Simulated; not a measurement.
Functionals compared on Cl on the 1x1 (0001) surface of Ti3Al (cut with top plane Al + 3 Ti), one in a 1x1 cell, started at the site 'hollow Al-Ti-Ti', in the program (plane waves, PAW). The structure was relaxed with PBE; the other rows are single points on it, each with its references at the same level. Cutoff 420 eV (500 eV for r2SCAN).

Host crystal: Ti3Al, a metal or without a clear band gap (PBE).

Model: 17-atom slab, 7.1 Å thick at the start under the adsorbate (thin: gaps and levels are the slab's own), 6x6x1 mesh, Fermi-Dirac 0.1 eV, dipole correction, 8 atoms held, the rest relaxed; held to the start's symmetry, so lower structures may exist; no spin, no spin-orbit, no U, no dispersion correction. At the end it is bonded to 3 Ti. In PBE this state lies 0.09 eV over the lowest of the starts that converged ('hollow Al-Ti-Ti over Ti at depth 2.3 Å'). These notes are the PBE run's. Adsorption energies are against ½ Cl2(g). A negative adsorption energy means that the adsorbate is more stable on the surface than in its reference.

```json
[
 {"functional": "PBE", "adsorption energy (eV)": "-3.48", "work function of the top face (eV)": "4.33", "change of the work function (eV)": "0.03", "rough cost of the single point": "–"},
 {"functional": "RPBE", "adsorption energy (eV)": "-3.28", "work function of the top face (eV)": "4.21", "change of the work function (eV)": "0.02", "rough cost of the single point": "about 70 core-seconds (a rough figure)"},
 {"functional": "r2SCAN", "adsorption energy (eV)": "-3.93", "work function of the top face (eV)": "4.34", "change of the work function (eV)": "-0.02", "rough cost of the single point": "about 2.7 core-minutes (a rough figure)"}
]
```

The program is a quantum-chemistry and plane-wave code.
